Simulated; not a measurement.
Base system: Na2S in the anti-fluorite structure (space group Fm-3m, No. 225; a = 6.501 Å). Axes: x, y, z lie along the cube axes.

All numbers come from DFT with PBEsol, PAW potentials and a 420 eV plane-wave cutoff, spin-orbit coupling left out.

It is then changed as follows: a pure shear with ε_xy = ε_yx = 0.0171, atoms relaxed at fixed cell.

Task: Predict the stress tensor and what it implies for the stiffness.

Result: Stress of the strained cell less that of the base (GPa, compression positive):
```
   0.02   -0.61    0.00
  -0.61    0.02    0.00
   0.00    0.00    0.03
```

Then −Δσ/γ with γ = 2ε = 0.0342 gives secant stiffness values (nonlinear terms included at this strain): C66 ≈ 18 GPa.

Whether these cells are dynamically stable was not tested.
